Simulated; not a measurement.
**Ba: response to strain**

Take Ba in the bcc (W type) structure (space group Im-3m, No. 229; a = 4.882 Å; relaxed with 0.1 eV smearing) as the base. Axes: x, y, z lie along the cube axes.

Strains are applied to the cell and any free atomic positions relax.

Calculations: PBEsol/PAW, no spin-orbit coupling.

Notes on the quantities. energy relative to the base: free energy F; pressure: mean of the normal stresses, compression positive.

```json
[
 {"case": "base", "energy relative to the base": "0 meV/atom", "pressure": "0.0 GPa", "shortest interatomic distance": "4.228 Å"},
 {"case": "uniaxial strain ε_zz = −3.00 %", "energy relative to the base": "(withheld)", "pressure": "(withheld)", "shortest interatomic distance": "(withheld)"},
 {"case": "uniaxial strain ε_zz = −2.50 %", "energy relative to the base": "+1.6 meV/atom", "pressure": "0.2 GPa", "shortest interatomic distance": "4.193 Å"},
 {"case": "uniaxial strain ε_zz = −2.00 %", "energy relative to the base": "+1.0 meV/atom", "pressure": "0.2 GPa", "shortest interatomic distance": "4.200 Å"},
 {"case": "uniaxial strain ε_zz = −1.50 %", "energy relative to the base": "+0.6 meV/atom", "pressure": "0.1 GPa", "shortest interatomic distance": "4.207 Å"},
 {"case": "uniaxial strain ε_zz = −1.00 %", "energy relative to the base": "+0.3 meV/atom", "pressure": "0.1 GPa", "shortest interatomic distance": "4.214 Å"},
 {"case": "uniaxial strain ε_zz = −0.50 %", "energy relative to the base": "+0.1 meV/atom", "pressure": "0.1 GPa", "shortest interatomic distance": "4.221 Å"},
 {"case": "uniaxial strain ε_zz = +1.00 %", "energy relative to the base": "+0.2 meV/atom", "pressure": "-0.1 GPa", "shortest interatomic distance": "4.242 Å"},
 {"case": "uniaxial strain ε_zz = +1.50 %", "energy relative to the base": "+0.5 meV/atom", "pressure": "-0.1 GPa", "shortest interatomic distance": "4.249 Å"},
 {"case": "uniaxial strain ε_zz = +3.00 %", "energy relative to the base": "+1.8 meV/atom", "pressure": "-0.2 GPa", "shortest interatomic distance": "4.271 Å"}
]
```

What belongs in the blanks?


- uniaxial strain ε_zz = −3.00 %, energy relative to the base: +2.3 meV/atom
- uniaxial strain ε_zz = −3.00 %, pressure: 0.3 GPa
- uniaxial strain ε_zz = −3.00 %, shortest interatomic distance: 4.186 Å

No phonon test of stability was made.
